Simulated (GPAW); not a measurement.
GPAW 25.7.0, DFT, PBE, plane waves, PAW datasets of gpaw-data 1.0.1: CsPbCl3, atoms displaced (from the phase in space group 221, mp-23037) (Cl3CsPb), 5 atoms. Basis and mesh were picked for this test and aren't claimed converged.

| Item | Value |
|---|---|
| cell | 5.68, 5.68, 5.68 Å; 90, 90, 90° |
| distance to the nearest atom | 2.82 to 3.97 Å |
| task | scf |
| mode.name | pw |
| mode.ecut | 350 eV |
| xc | PBE |
| k mesh | 4×4×4 |
| kpts.gamma | true |
| occupations.name | fermi-dirac |
| occupations.width | 0.02 eV |
| convergence.density (electrons an electron) | 1e-05 |
| maxiter | 150 |
| parallel.kpt | 2 |
| parallel.band | 1 |
| parallel.domain | 1 |
| parallel.sl_auto | false |
| parallel.augment_grids | true |
| eigensolver.name | dav (default) |
| eigensolver.niter | 2 (default) |
| mixer.method | separate (default) |
| convergence.eigenstates (eV² an electron) | 4e-08 (default) |
| convergence.energy (eV an electron) | 0.0005 (default) |
| k-points after symmetry | 36 |
| bands | 26 |
| electrons | 44 |
| plane waves | 2800 |
| coarse grid | 25*25*25 |
| symmetry operations | 1 |

Settings of this run: mixer.beta = 0.1, mixer.nmaxold = 1, mixer.weight = 50, mixer.backend = pulay; 2 ranks.

```tsv
iteration	energy (eV)	log10 change of eigenstates	log10 change of density
2	-17.793849	-1.29	-1.20
3	-17.602723	-1.82	-1.30
4	-17.489919	-2.14	-1.38
5	-17.423490	-2.40	-1.45
6	-17.384219	-2.65	-1.51
7	-17.360898	-2.85	-1.57
8	-17.347043	-3.06	-1.62
9	-17.338835	-3.33	-1.67
10	-17.334008	-3.69	-1.72
11	-17.331211	-4.11	-1.77
12	-17.329636	-4.51	-1.81
13	-17.328799	-4.84	-1.86
14	-17.328409	-5.07	-1.91
15	-17.328288	-5.24	-1.95
…	…	…	…
44	-17.330541	-8.05	-3.26
45	-17.330546	-8.13	-3.30
46	-17.330550	-8.22	-3.35
47	-17.330554	-8.31	-3.39
48	-17.330557	-8.39	-3.43
49	-17.330559	-8.48	-3.48
50	-17.330561	-8.56	-3.52
51	-17.330563	-8.65	-3.56
…	…	…	…
78	-17.330571	-10.91	-4.73
79	-17.330571	-11.00	-4.77
80	-17.330571	-11.08	-4.81
81	-17.330571	-11.17	-4.85
82	-17.330571	-11.25	-4.90
83	-17.330571	-11.33	-4.94
84	-17.330571	-11.42	-4.98
85	-17.330571	-11.50	-5.02
```

It converged after 85 SCF iterations.

### Question
The cycle is slow. Which setting should be changed?

### Answer
One answer among several that fit: mixer.nmaxold = 10 (16 SCF iterations) or mixer.nmaxold = 5 (19 SCF iterations), all else kept. With more settings changed, the fewest of all runs of this system: mixer.beta = 0.6, mixer.nmaxold = 8, mixer.weight = 1 (11). The first change moves the result by: energy under 0.001 meV/atom, forces (largest component) 2.1 meV/Å. Counts are of single runs.
